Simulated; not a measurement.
A constructed model of the (110) surface of bcc Fe, ferromagnetic, a pseudomorphic layer of Co in the host's stacking (bottom of the slab: a bare face, its two planes held)

These are PBE (plane waves to 420 eV, PAW) values and carry that method's errors.

Slab: 7 atoms, 12.3 Å thick at the start; k 16x16x1, smearing 0.1 eV, dipole-corrected; 2 atoms held, the rest relaxed; held to the start's symmetry, so lower structures may exist; spin-polarised, with all moments parallel; orders that need a larger cell were not tried, no spin-orbit, no U. It is one candidate, not shown to be the stable structure of the face.

```yaml
work_function_of_the_top_face: 4.77 eV
magnetic_moment_of_the_cell: 15.68 μB
cost: very roughly 24 core-minutes
```
